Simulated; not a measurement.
By hand: energy change on adding O to slab B from O2 (gas)

This concerns the energy change on adding O to slab B from O2 (gas). Reaction: cell B + 1/2 O2 (gas) → cell A. The sign is products less reactants.

A: a slab of HfN (rock salt, Fm-3m) cut along (100), 9 atoms, oblique cell of 3.22 × 4.55 Å (10.3 Å²), symmetry P4mm, 9.3 Å thick under 15 Å of vacuum, in-plane vectors held at the crystal's; planes from bottom to top: HfN × 3 | N | Hf | O, its two faces unlike (dipole correction applied); added, foreign or displaced atoms, above the top plane: O bound to 1 Hf at 1.75 Å; partly filled levels (a metallic host or states in the gap) with PBE; against B it holds O more, on a cell with two atoms a plane. Spin state of A with PBE: run without spin.

B: a slab of HfN (rock salt, Fm-3m) cut along (100), 8 atoms, oblique cell of 3.22 × 4.55 Å (10.3 Å²), symmetry P4/nmm, 6.9 Å thick under 16 Å of vacuum, in-plane vectors held at the crystal's; planes from bottom to top: HfN × 4; all atoms within 0.5 Å of the crystal's sites, so no reconstruction; partly filled levels (a metallic host or states in the gap) with PBE; spin state with PBE: run without spin.

The program with PAW potentials; structures come from PBE relaxations, nuclei static, no net charge. The program runs with its default PAW set. Other levels take these structures. The lattices are those relaxed with PBE, so at other levels the solids can be strained, which adds to the spread. A dispersion term (D3(BJ), or D4 for r2SCAN) was computed beside these levels and is taken off wherever the name lacks it. The runs are scalar-relativistic, without spin-orbit coupling. Cell A has symmetry P4mm and got no random move, so less symmetric positions, which may lie lower, weren't tried.

Total energies of the cells in eV, at zero smearing width. They compare only within one column; the weights balance every element.

```json
[
 {"cell": "A: HfN(100) slab with O", "atoms": "9", "weight": "+1", "r2SCAN": "-65052.66229", "r2SCAN+D4": "-65053.28304"},
 {"cell": "B: HfN(100) slab", "atoms": "8", "weight": "−1", "r2SCAN": "-64484.26751", "r2SCAN+D4": "-64484.85994"},
 {"cell": "O2 (gas)", "atoms": "2", "weight": "−1/2", "r2SCAN": "-1131.96020", "r2SCAN+D4": "-1131.96199"}
]
```

r2SCAN: (-65052.66229) − (-64484.26751) − 1/2 × (-1131.96020) = -2.415 eV.

r2SCAN+D4: (-65053.28304) − (-64484.85994) − 1/2 × (-1131.96199) = -2.442 eV.

What follows from the r2SCAN value: Per mole of the reaction as written, -2.415 eV × 96.485 = -233.0 kJ.
